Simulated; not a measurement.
The parent structure is AlN in the zinc blende structure (space group F-43m, No. 216; a = 4.403 Å). Axes: x, y, z lie along the cube axes.

Level of theory: PBE, without spin-orbit coupling.

Strains are applied to the cell and any free atomic positions relax; under biaxial strain the out-of-plane vector relaxes too.

One change was made to it. Results:

```csv
quantity,base,after
"pressure (mean of the normal stresses, compression positive)",0.00 GPa,5.67 GPa
"valley order (the lowest conduction-band minima on the path, energy above the VBM, named in the base's zone)",X along ⟨100⟩ 3.31 eV; Γ 3.98 eV,X along [100] 3.25 eV; Γ 4.13 eV
```

Which change produced these results?
A. biaxial strain +1.67 %, plane normal [111], relaxed out of plane
B. biaxial strain −2.08 %, plane normal [111], relaxed out of plane
C. biaxial strain −1.25 %, plane normal [111], relaxed out of plane
D. biaxial strain −1.67 %, plane normal [111], relaxed out of plane

D, biaxial strain −1.67 %, plane normal [111], relaxed out of plane. For comparison, the valley order in the other runs: biaxial strain +1.67 %, plane normal [111], relaxed out of plane gives X along [001] 3.18 eV; Γ 3.61 eV; biaxial strain −2.08 %, plane normal [111], relaxed out of plane gives X along [100] 3.23 eV; Γ 4.17 eV; biaxial strain −1.25 %, plane normal [111], relaxed out of plane gives X along [100] 3.27 eV; Γ 4.10 eV.

The levels and masses belong to the bands next to the band gap. No phonon test of stability was made. This is not the structure that AlN has at room temperature and ambient pressure.
